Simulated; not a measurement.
ZnO under load (space group P6_3mc), PBE with spin-orbit coupling, rigid bands run with an electronic-structure code. Condition of this run: uniaxial stress along c of -2.2 GPa (compression positive) (the target of the relaxation). Band gap 0.76 eV, N_c = 1.51e18 cm⁻³ and N_v = 8.56e19 cm⁻³ at 300 K, conductivity masses along y (a = (3.21, 0.00, 0.00) Å; b = (-1.61, 2.78, 0.00) Å; c = (0.00, 0.00, 5.29) Å) of 0.165 mₑ (electrons) and 1.91 mₑ (holes). Take k_BT = 0.02585 eV.

Q: Find the intrinsic carrier density and the intrinsic Fermi level.

A: n_i = √(N_c N_v) exp(−E_g/2k_BT) = 1.14e19 × exp(−14.70) = 4.7e12 cm⁻³. The level lies (k_BT/2) ln(N_v/N_c) = 52 meV from mid-gap (positive towards the conduction band). Each 0.1 eV added to the gap lowers n_i by a factor of 6.9.

Q: What built-in voltage has an abrupt junction with N_A = 1e17 and N_D = 1e17 cm⁻³, all dopants ionised?

A: V_bi = E_g/e − (k_BT/e) ln(N_c N_v/(N_A N_D)) = 0.76 − 0.02585 × 9.47 = 0.52 V, for the computed gap.

Q: What thermal injection velocity √(2k_BT/πm) limits a ballistic channel along the direction named?

A: 1.32e7 cm/s for electrons and 3.89e6 cm/s for holes, a ratio of √(m_h/m_e) = 3.40, for dilute carriers.

PBE puts the gap of ZnO far below the measured one and makes its electrons too light, so the real n_i is many orders of magnitude lower and the real built-in voltage much higher. Rigid bands with the computed gap; masses take one relaxation time for all states. Geometry: cell and atoms relaxed with PBEsol.
